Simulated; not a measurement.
**Converging shifted k-point meshes: BN (R3m, 2 atoms in the cell)**

```
CELL_PARAMETERS angstrom
      0.00000     1.79846     1.79846
      1.79846     0.00000     1.79846
      1.79846     1.79846     0.00000
ATOMIC_POSITIONS crystal
  B  0.00803 0.00803 0.00803
  N  0.25000 0.25000 0.25000
```

Method: PBE, PAW files (plane waves).

Base settings: basis.ecutwfc = 420 eV; kpoints.mp_grid.grid = 12 12 12; hamiltonian.xc = pbe; hamiltonian.pseudopotentials = {kind: paw} (the program's default PAW files); scf.occupations.method = fermi_dirac; scf.occupations.width = 0.02 eV.

In this ladder: kpoints.mp_grid.shift = 0.5 0.5 0.5.

Only quantities that move along the ladder and can be compared are tabulated.

The count of work is k-points × plane waves × bands × iterations; it is no time. 

The starting cell has typed, rounded lattice constants, without a prior relaxation at this level. Its lattice was rescaled by up to half a per cent. One atom was moved a little off its site on purpose. In the base run, with a pressure of about 10 GPa the cell is away from its equilibrium volume at this level. In the base run, forces exceed 1 eV/Å. The program's pressure includes its estimate of the finite-basis (Pulay) stress.

Steps (kpoints.mp_grid.grid): 3 3 3; 4 4 4; 5 5 5; 6 6 6; 7 7 7; 8 8 8; 9 9 9; 10 10 10; 11 11 11; 12 12 12; 13 13 13; 15 15 15; 16 16 16; 18 18 18; 20 20 20; 22 22 22; 25 25 25; 28 28 28; 31 31 31; 34 34 34.

### Question
What is the coarsest kpoints.mp_grid.grid that holds the forces within 0.01 eV/Å of the last step, with all finer ones?

### Answer
6 6 6, at 0.0078 of the last step's count of work; the step before is off by 0.015 eV/Å.

### Question
What is the coarsest kpoints.mp_grid.grid that holds the pressure within 0.1 GPa of the last step, with all finer ones?

### Answer
4 4 4, at 0.0028 of the last step's count of work; the step before is off by 0.36 GPa.

### Question
What is the coarsest kpoints.mp_grid.grid that holds the free energy within 1 meV/atom of the last step, with all finer ones?

### Answer
5 5 5, at 0.0053 of the last step's count of work; the step before is off by 1.9 meV/atom.

| kpoints.mp_grid.grid | free energy less the last step's (meV/atom) | pressure (GPa) | largest difference of a force vector from the last step's (eV/Å) | count of work / last |
|---|---|---|---|---|
| 3 3 3 | 7.34 | 9.92 | 0.181 | 0.0017 |
| 4 4 4 | 1.86 | 9.65 | 0.054 | 0.0028 |
| 5 5 5 | 0.40 | 9.59 | 0.015 | 0.0053 |
| 6 6 6 | 0.17 | 9.56 | 0.004 | 0.0078 |
| 7 7 7 | 0.05 | 9.56 | 0.001 | 0.012 |
| 8 8 8 | 0.03 | 9.56 | 0.001 | 0.017 |
| 9 9 9 | -0.02 | 9.56 | 0.000 | 0.024 |
| 10 10 10 | 0.02 | 9.56 | 0.000 | 0.031 |
| 11 11 11 | -0.01 | 9.56 | 0.000 | 0.041 |
| 12 12 12 | 0.00 | 9.56 | 0.000 | 0.051 |
| 13 13 13 | -0.02 | 9.56 | 0.000 | 0.065 |
| 15 15 15 | -0.01 | 9.56 | 0.000 | 0.096 |
| 16 16 16 | 0.00 | 9.56 | 0.000 | 0.11 |
| 18 18 18 | 0.00 | 9.56 | 0.000 | 0.16 |
| 20 20 20 | 0.00 | 9.56 | 0.000 | 0.22 |
| 22 22 22 | 0.00 | 9.56 | 0.000 | 0.28 |
| 25 25 25 | 0.00 | 9.56 | 0.000 | 0.41 |
| 28 28 28 | 0.00 | 9.56 | 0.000 | 0.57 |
| 31 31 31 | 0.00 | 9.56 | 0.000 | 0.77 |
| 34 34 34 | 0.00 | 9.56 | 0.000 | 1.0 |

Keys are those of the program.
